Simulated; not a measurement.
The parent structure is CdF2 in the fluorite structure (space group Fm-3m, No. 225; a = 5.481 Å). Axes: x, y, z lie along the cube axes.

The values are results of PBE (plane waves to 420 eV, PAW, spin-orbit coupling left out), not measurements.

The change: the cell is scaled by 0.9850 in all directions, atoms relaxed at fixed cell.

### Question
Predict the stress tensor and what it implies for the stiffness.

### Answer
Stress of the strained cell less that of the base (GPa, compression positive):
```
   4.72    0.00    0.00
   0.00    4.72    0.00
   0.00    0.00    4.72
```

Then B = −ΔP/(ΔV/V₀) with ΔV/V₀ = -0.0443 gives secant stiffness values (nonlinear terms included at this strain): B ≈ 107 GPa.

As a check, the harmonic strain energy −½ V₀ Δσ:ε is 9.1 meV/atom; the computed energy rise is 8.6 meV/atom.

Whether these cells are dynamically stable was not tested.

The program is a quantum-chemistry and plane-wave code.
